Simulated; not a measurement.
Hypothetical CsCl type InP, response to strain

Start from InP in the CsCl type structure (space group Pm-3m, No. 221; a = 3.449 Å; a hypothetical phase, not in the database extracts checked; relaxed with 0.1 eV smearing). Axes: x, y, z lie along the cube axes.

Strains are applied to the cell and any free atomic positions relax; under biaxial strain the out-of-plane vector relaxes too; under stress the whole cell relaxes, here far from the cubic shape into a strongly tetragonal cell of lower energy, so that row is no small elastic response.

All numbers come from DFT with PBE, PAW potentials and a 420 eV plane-wave cutoff, no spin-orbit coupling.

Notes on the quantities. pressure: mean of the normal stresses, compression positive; energy relative to the base: free energy F.

```tsv
case	space group	pressure	energy relative to the base	volume per atom
base	Pm-3m (No. 221)	0.0 GPa	0 meV/atom	20.52 Å³
biaxial strain +0.32 %, plane normal [001], relaxed out of plane	P4/mmm (No. 123)	0.0 GPa	0.0 meV/atom	20.53 Å³
biaxial strain +1.63 %, plane normal [001], relaxed out of plane	P4/mmm (No. 123)	0.1 GPa	+0.2 meV/atom	20.52 Å³
isotropic strain −5.19 %	Pm-3m (No. 221)	14.8 GPa	…	17.49 Å³
uniaxial strain ε_yy = +1.17 %	P4/mmm (No. 123)	-0.7 GPa	…	20.76 Å³
uniaxial strain ε_yy = +3.41 %	P4/mmm (No. 123)	-1.9 GPa	+4.8 meV/atom	21.22 Å³
tensor shear ε_xy = +0.98 %	Cmmm (No. 65)	0.0 GPa	+0.2 meV/atom	20.52 Å³
tensor shear ε_yz = +1.11 %	Cmmm (No. 65)	0.0 GPa	…	20.52 Å³
uniaxial stress, 0.5 GPa compression along z	P4/mmm (No. 123)	–	-2.8 meV/atom	…
tensor shear ε_xy = −0.69 %	Cmmm (No. 65)	0.0 GPa	+0.1 meV/atom	20.52 Å³
```

### Question
Complete the table.

### Answer

- isotropic strain −5.19 %, energy relative to the base: +120 meV/atom
- uniaxial strain ε_yy = +1.17 %, energy relative to the base: +0.6 meV/atom
- tensor shear ε_yz = +1.11 %, energy relative to the base: +0.3 meV/atom
- uniaxial stress, 0.5 GPa compression along z, volume per atom: 20.58 Å³ (tetragonal cell, a = 3.633 Å, c = 3.118 Å)

Stability under load was not tested beyond the relaxation. All final runs are without spin polarisation.
